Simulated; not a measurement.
**A computed series for PbI2: element substitutions**

The parent structure is PbI2 in the CdI2 type structure (space group P-3m1, No. 164; a = 4.439 Å, c = 6.741 Å; layered).

Each row replaces one element on all its sites; cell and atoms are relaxed.

Method: Kohn–Sham DFT with the PBEsol-D3(BJ) functional, run with PAW and 420 eV plane waves, spin-orbit coupling left out.

```json
[
 {"change": "base", "lattice parameter a": "4.439 Å", "band gap": "1.92 eV"},
 {"change": "I → Sb", "lattice parameter a": "4.187 Å", "band gap": "zero"},
 {"change": "Pb → Si", "lattice parameter a": "4.050 Å", "band gap": "1.25 eV"},
 {"change": "Pb → Ge", "lattice parameter a": "4.124 Å", "band gap": "1.67 eV"}
]
```

With I and Pb present, leaving out spin-orbit coupling can change the band edges. Stability against distortions was not tested. As relaxed here, PbSb2 and SiI2 are hypothetical phases, not in the database extracts checked. All final runs are without spin polarisation.
